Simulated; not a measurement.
Start from Mg₂Si (space group Fm-3m, No. 225; a = 6.340 Å).

The values are results of r2SCAN/PAW, without spin-orbit coupling, earlier PAW set, not measurements.

One change was made to it. Results:

```csv
quantity,base,after
volume per atom,21.23 Å³,16.68 Å³
electron mass (principal values),"0.19, 0.19, 0.56 mₑ (at X)","0.17, 0.17, 0.58 mₑ (at X)"
band gap,0.45 eV,0.11 eV
"hole mass (degenerate bands, along [100])","0.17, 0.34, 0.34 mₑ (at Γ)","0.24, 0.34, 0.34 mₑ (at Γ)"
```

### Question
What was done to the base?
(A) pressure 22.5 GPa
(B) pressure 2.1 GPa
(C) pressure 4.5 GPa
(D) pressure 0.9 GPa
(E) pressure −2 GPa

### Answer
A, pressure 22.5 GPa. For comparison, the band gap in the other runs: pressure 2.1 GPa gives 0.41 eV; pressure 4.5 GPa gives 0.37 eV; pressure 0.9 GPa gives 0.43 eV; pressure −2 GPa gives 0.49 eV.

Load acts through the strain it causes; cell and atoms are relaxed under it. Effective masses come from finite differences of ±0.01 Å⁻¹. No phonon test of stability was made. Competing high-pressure phases were not computed. The zero or small gap of Mg2Si under pressure 22.5 GPa can change with the level of theory.
